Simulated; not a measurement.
Take VN in the rock salt structure (space group Fm-3m, No. 225; a = 4.1029 Å; weakly magnetic (sensitive to the mesh)) as the base. Axes: x, y, z lie along the cube axes.

Computed with plane-wave PAW DFT at the r2SCAN level (unnamed code 500 eV), no spin-orbit coupling.

Base values:

| Item | Result |
|---|---|
| Pressure | 0.0 GPa |
| Shortest interatomic distance | 205.1 pm |
| Band gap | zero |

It is then changed as follows: the cell is stretched by 2.55 % along y with no lateral relaxation, atoms relaxed at fixed cell.

Problem. What does the calculation give for the pressure after the change?

Solution. The pressure (mean of the normal stresses, compression positive) goes from zero to -2.7 GPa.

Problem. Estimate the effect on the energy relative to the base.

Solution. The energy increases by 6.0 meV/atom.

Problem. What happens to the shortest interatomic distance?

Solution. The shortest interatomic distance stays 205.1 pm.

Problem. Estimate the effect on the band gap.

Solution. The band gap stays zero.

The magnetic state is the one reached from the starting moments; the real material's order can differ, and small cells can't hold many antiferromagnetic ones. Without a gap, meshes like the base's 19×19×19 leave anisotropic stresses uncertain by several tenths of a GPa, and small strain energies with them. The cells carry an imposed strain or load. Whether these cells are dynamically stable was not tested. Starting moments died away, wholly or in part, for the base; another magnetic solution may exist.
